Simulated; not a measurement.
LiH (Fm-3m), the program with PBEsol, rigid bands: band gap 2.73 eV, N_c = 2.48e19 cm⁻³ and N_v = 1.04e20 cm⁻³ at 300 K, conductivity masses of 0.276 mₑ (electrons) and 0.404 mₑ (holes). Take k_BT = 0.02585 eV.

Find the intrinsic carrier density and the intrinsic Fermi level.

n_i = √(N_c N_v) exp(−E_g/2k_BT) = 5.08e19 × exp(−52.80) = 6.0e-4 cm⁻³. The level lies (k_BT/2) ln(N_v/N_c) = 19 meV from mid-gap (positive towards the conduction band). Each 0.1 eV added to the gap lowers n_i by a factor of 6.9.

A film of it is 2 nm thick. Estimate the confinement energies in an infinite well.

ħ²π²/(2m t²) = 0.376 eV·nm²/(m/mₑ × t²) gives 341 meV for electrons and 233 meV for holes, so the gap would widen to about 3.30 eV. Finite barriers and nonparabolic bands lower this, and with several valleys or bands the heaviest mass along the normal sets the lowest level, not this average.

What thermal injection velocity √(2k_BT/πm) limits a ballistic channel?

1.02e7 cm/s for electrons and 8.46e6 cm/s for holes, a ratio of √(m_h/m_e) = 1.21, for dilute carriers.

Rigid, parabolic bands with the computed gap; masses take one relaxation time for all states. Spin-orbit coupling is left out.
